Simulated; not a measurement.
Base system: CaS in the rock salt structure (space group Fm-3m, No. 225; a = 5.712 Å). Axes: x, y, z lie along the cube axes.

Calculations: PBE, no spin-orbit coupling.

Modification: the cell is scaled by 1.0050 in all directions, atoms relaxed at fixed cell.

### Question
Predict the stress tensor and what it implies for the stiffness.

### Answer
Stress of the strained cell less that of the base (GPa, compression positive):
```
  -0.83    0.00    0.00
   0.00   -0.83    0.00
   0.00    0.00   -0.83
```

Then B = −ΔP/(ΔV/V₀) with ΔV/V₀ = 0.0151 gives secant stiffness values (nonlinear terms included at this strain): B ≈ 55 GPa.

Stability against distortions was not tested.
